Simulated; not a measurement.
Unnamed-code run on Cs2PdCl4 (P4mm, 7 atoms in the cell): self-consistent single point.

Method of the run: LDA (PW92), default PAW files made with PBE (plane waves; the unnamed code).

The change in words: lattice scaled by 0.98; basis.ecutwfc: 420 eV → 190 eV. Reference geometry:
```
Cs2PdCl4
1.0
    7.53176     0.00000     0.00000
    0.00000     7.53176     0.00000
    0.00000     0.00000     4.68752
Cs Pd Cl
2 1 4
Direct
  0.00000   0.50000   0.50000
  0.50000   0.00000   0.50000
  0.00000   0.00000   0.01067
  0.21866   0.21866   0.00000
  0.78134   0.78134   0.00000
  0.78134   0.21866   0.00000
  0.21866   0.78134   0.00000
```

Reference input (self-consistent single point, DFT, LDA (PW92), plane waves, default PAW files made with PBE): basis.ecutwfc = 420 eV; kpoints.mp_grid.grid = 3 3 4; hamiltonian.xc = lda; hamiltonian.pseudopotentials = {kind: paw} (the program's default PAW files); scf.occupations.method = fixed. This run's input differs from it in these lines:

Unnamed-code input:
```diff
@@ -2,5 +2,5 @@
   lattice:
-    - [7.531758, 0.000000, 0.000000]
-    - [0.000000, 7.531758, 0.000000]
-    - [0.000000, 0.000000, 4.687520]
+    - [7.381123, 0.000000, 0.000000]
+    - [0.000000, 7.381123, 0.000000]
+    - [0.000000, 0.000000, 4.593770]
   atoms:
@@ -14,3 +14,3 @@
 basis:
-  ecutwfc: 420.0 eV
+  ecutwfc: 190.0 eV
 kpoints:
```

Log, with long lists cut:

```
SCF iter   1: F=—  HF=-22023.395836 eV  |F-HF|=—  |Δ(HF+E_count)|=         —  Δρ=6.22e-2  dr2=6.47e0  ethr=1.77e-3  ⟨swp⟩=5.0  Hψ=1219  notcnv=0  defer=44
all-band conjugate gradients solve this SCF's bands
preconditioner: auto → Resta (q_TF=auto, 2.174 Å⁻¹)
SCF iter   2: F=—  HF=-22021.243731 eV  |F-HF|=—  |Δ(HF+E_count)|=    2.15e0  Δρ=2.11e-2  dr2=1.35e0  ethr=1.77e-3  ⟨swp⟩=3.0  Hψ=768  notcnv=0  defer=38
   [... lines left out ...]
SCF iter   5: F=—  HF=-22020.903086 eV  |F-HF|=—  |Δ(HF+E_count)|=   5.65e-4  Δρ=2.35e-4  dr2=9.86e-5  ethr=3.76e-6  ⟨swp⟩=2.0  Hψ=677  notcnv=0  defer=43
SCF iter   6: F=—  HF=-22020.903087 eV  |F-HF|=—  |Δ(HF+E_count)|=   1.10e-6  Δρ=3.09e-5  dr2=7.34e-6  ethr=1.54e-7  ⟨swp⟩=2.1  Hψ=538  notcnv=0  defer=36
SCF iter   7: F=—  HF=-22020.903087 eV  |F-HF|=—  |Δ(HF+E_count)|=  9.39e-10  Δρ=1.11e-5  dr2=6.05e-7  ethr=1.15e-8  ⟨swp⟩=2.0  Hψ=465  notcnv=0  defer=36
SCF iter   8: F=-22020.903088 eV  HF=-22020.903088 eV  |F-HF|=2.51e-9  |Δ(HF+E_count)|=   2.92e-7  Δρ=3.15e-6  dr2=5.30e-8  ethr=1.56e-10  ⟨swp⟩=14.2  Hψ=1961  notcnv=0
SCF 1 converged in 8 iterations: F = -22020.903088 eV  dr2 = 5.30e-8
Free energy (F): -22020.903088 eV
Internal energy: -22020.903088 eV  (E = F + TS)
E sigma→0 (E₀):  -22020.903088 eV
Fermi energy:    2.187474 eV
--- Forces (eV/Å), atoms counted from 1 ---
  atom   1  Cs     0.00000000     0.00000000    -0.00128029
  atom   2  Cs     0.00000000     0.00000000    -0.00128029
  atom   3  Pd    -0.00000000     0.00000000    -0.26993105
  atom   4  Cl    -0.39563154    -0.39563154     0.06812226
  atom   5  Cl     0.39563154     0.39563154     0.06812226
  atom   6  Cl     0.39563154    -0.39563154     0.06812226
  atom   7  Cl    -0.39563154     0.39563154     0.06812226
--- Stress (GPa, compression-positive) ---
       -2.909397       0.000000       0.000000
        0.000000      -2.909397       0.000000
        0.000000       0.000000      -1.296701
  P = ⅓ Tr σ = -2.3718 GPa (-23.718 kbar)
  The stress holds the Pulay correction. Without it, at fixed plane waves, as pw.x and ABINIT print it: P = -53.9238 GPa
```

The run converged in 8 iterations. Against the reference run the free energy goes up by 2.77 eV/atom, the pressure moves little (-2.41 to -2.37 GPa), the largest force goes from 0.542 to 0.564 eV/Å and the gap on the mesh goes from 1.755 to 1.828 eV.

The starting cell comes from a database of computed structures (which also holds hypothetical and non-ambient phases and stackings), without a prior relaxation at this level. Its lattice was rescaled by up to half a per cent. One atom was moved a little off its site on purpose. For this run, on top of that: lattice scaled by 0.98. The unnamed code's pressure includes its estimate of the finite-basis (Pulay) stress. Without the estimate this run gives -53.92 GPa. The cutoff lies below the one recommended for these files, and the two changes act together here: the rise in energy is nearly all error of the small basis, not the cost of compression. Compression alone should raise the pressure clearly, so the nearly unchanged value is an artefact of the low cutoff too.
